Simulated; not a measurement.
Start of a relaxation of (GaN)3/(ZnO)7 wurtzite (10-10) superlattice on GaN:

```
CELL_PARAMETERS angstrom
      3.21813     0.00000     0.00000
      0.00000     5.24372     0.00000
      0.00000     0.00000    28.53401
ATOMIC_POSITIONS crystal
  Ga 0.00000 0.00000 0.00000
  N  0.00000 0.37600 0.00000
  Ga 0.50000 0.50000 0.03256
  N  0.50000 0.87600 0.03256
  Ga 0.50000 0.00000 0.09767
  N  0.50000 0.37600 0.09767
  Ga 0.00000 0.50000 0.13023
  N  0.00000 0.87600 0.13023
  Ga 0.00000 0.00000 0.19534
  N  0.00000 0.37600 0.19534
  Ga 0.50000 0.50000 0.22790
  N  0.50000 0.87600 0.22790
  Zn 0.50000 0.00000 0.29412
  O  0.50000 0.37600 0.29412
  Zn 0.00000 0.50000 0.32779
  O  0.00000 0.87600 0.32779
  Zn 0.00000 0.00000 0.39512
  O  0.00000 0.37600 0.39512
  Zn 0.50000 0.50000 0.42879
  O  0.50000 0.87600 0.42879
  Zn 0.50000 0.00000 0.49612
  O  0.50000 0.37600 0.49612
  Zn 0.00000 0.50000 0.52978
  O  0.00000 0.87600 0.52978
  Zn 0.00000 0.00000 0.59712
  O  0.00000 0.37600 0.59712
  Zn 0.50000 0.50000 0.63078
  O  0.50000 0.87600 0.63078
  Zn 0.50000 0.00000 0.69811
  O  0.50000 0.37600 0.69811
  Zn 0.00000 0.50000 0.73178
  O  0.00000 0.87600 0.73178
  Zn 0.00000 0.00000 0.79911
  O  0.00000 0.37600 0.79911
  Zn 0.50000 0.50000 0.83278
  O  0.50000 0.87600 0.83278
  Zn 0.50000 0.00000 0.90011
  O  0.50000 0.37600 0.90011
  Zn 0.00000 0.50000 0.93378
  O  0.00000 0.87600 0.93378
```

These are PBE (plane waves to 420 eV, PAW) values and carry that method's errors. Scalar-relativistic, without spin–orbit coupling. Its k-point mesh 7×5×1, Fermi–Dirac width 0.01 eV.

Held fixed: cell quantities a, b, angles; free forces relaxed under 0.02 eV/Å.

Question: What does it relax into, and how much energy is released?

Answer: The energy falls by 0.284 eV, and the end has space group Pmn2_1, which the start had and the run cannot lower.

```
CELL_PARAMETERS angstrom
      3.21813     0.00000     0.00000
      0.00000     5.24372     0.00000
      0.00000     0.00000    28.55029
ATOMIC_POSITIONS crystal
  Ga 0.00000 0.99407 0.00130
  N  0.00000 0.36325 0.00142
  Ga 0.50000 0.48601 0.03267
  N  0.50000 0.86274 0.03185
  Ga 0.50000 0.98693 0.09754
  N  0.50000 0.36340 0.09830
  Ga 0.00000 0.48693 0.13036
  N  0.00000 0.86340 0.12960
  Ga 0.00000 0.98601 0.19523
  N  0.00000 0.36274 0.19605
  Ga 0.50000 0.49407 0.22660
  N  0.50000 0.86325 0.22648
  Zn 0.50000 0.98969 0.29190
  O  0.50000 0.38228 0.29170
  Zn 0.00000 0.50361 0.32788
  O  0.00000 0.88419 0.32918
  Zn 0.00000 0.00300 0.39488
  O  0.00000 0.38483 0.39376
  Zn 0.50000 0.50411 0.42889
  O  0.50000 0.88485 0.42982
  Zn 0.50000 0.00389 0.49592
  O  0.50000 0.38510 0.49510
  Zn 0.00000 0.50399 0.52998
  O  0.00000 0.88499 0.53069
  Zn 0.00000 0.00399 0.59689
  O  0.00000 0.38507 0.59622
  Zn 0.50000 0.50399 0.63101
  O  0.50000 0.88507 0.63168
  Zn 0.50000 0.00399 0.69792
  O  0.50000 0.38499 0.69721
  Zn 0.00000 0.50389 0.73198
  O  0.00000 0.88510 0.73280
  Zn 0.00000 0.00411 0.79901
  O  0.00000 0.38485 0.79808
  Zn 0.50000 0.50300 0.83302
  O  0.50000 0.88483 0.83414
  Zn 0.50000 0.00361 0.90002
  O  0.50000 0.38419 0.89872
  Zn 0.00000 0.48969 0.93600
  O  0.00000 0.88228 0.93619
```
